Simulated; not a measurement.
## Pt, response to strain

Start from Pt in the fcc (Cu type) structure (space group Fm-3m, No. 225; relaxed with 0.1 eV smearing).

```xyz
1
Lattice="0.0000 1.9860 1.9860 1.9860 0.0000 1.9860 1.9860 1.9860 0.0000" Properties=species:S:1:pos:R:3 pbc="T T T"
Pt     0.0000     0.0000     0.0000
```

Cartesian axes are those of the cell as printed.

Strains are applied to the cell and any free atomic positions relax; under biaxial strain the out-of-plane vector relaxes too.

Method: PBE (PAW, no spin-orbit coupling).

Notes on the quantities. energy relative to the base: free energy F; pressure: mean of the normal stresses, compression positive.

```tsv
change	energy relative to the base	volume per atom	pressure
base	0 meV/atom	15.67 Å³	0.0 GPa
biaxial strain −2.50 %, plane normal [111], relaxed out of plane	+22 meV/atom	15.35 Å³	6.3 GPa
biaxial strain −2.08 %, plane normal [111], relaxed out of plane	+15 meV/atom	15.40 Å³	5.0 GPa
biaxial strain −1.67 %, plane normal [111], relaxed out of plane	(withheld)	(withheld)	(withheld)
biaxial strain −1.25 %, plane normal [111], relaxed out of plane	+5.0 meV/atom	15.51 Å³	2.8 GPa
biaxial strain +0.42 %, plane normal [111], relaxed out of plane	+0.5 meV/atom	15.72 Å³	-0.9 GPa
biaxial strain +0.83 %, plane normal [111], relaxed out of plane	+2.0 meV/atom	15.78 Å³	-1.6 GPa
biaxial strain +1.67 %, plane normal [111], relaxed out of plane	+7.9 meV/atom	15.90 Å³	-3.1 GPa
biaxial strain +2.08 %, plane normal [111], relaxed out of plane	+12 meV/atom	15.95 Å³	-3.8 GPa
biaxial strain +2.50 %, plane normal [111], relaxed out of plane	+17 meV/atom	16.02 Å³	-4.5 GPa
```

**Question.** What belongs in the blanks?

**Answer.** 
- biaxial strain −1.67 %, plane normal [111], relaxed out of plane, energy relative to the base: +9.2 meV/atom
- biaxial strain −1.67 %, plane normal [111], relaxed out of plane, volume per atom: 15.45 Å³
- biaxial strain −1.67 %, plane normal [111], relaxed out of plane, pressure: 3.9 GPa

No phonon test of stability was made. The final runs are not spin-polarised. Pt lies near a magnetic instability that expansion can trigger; it was not tested.
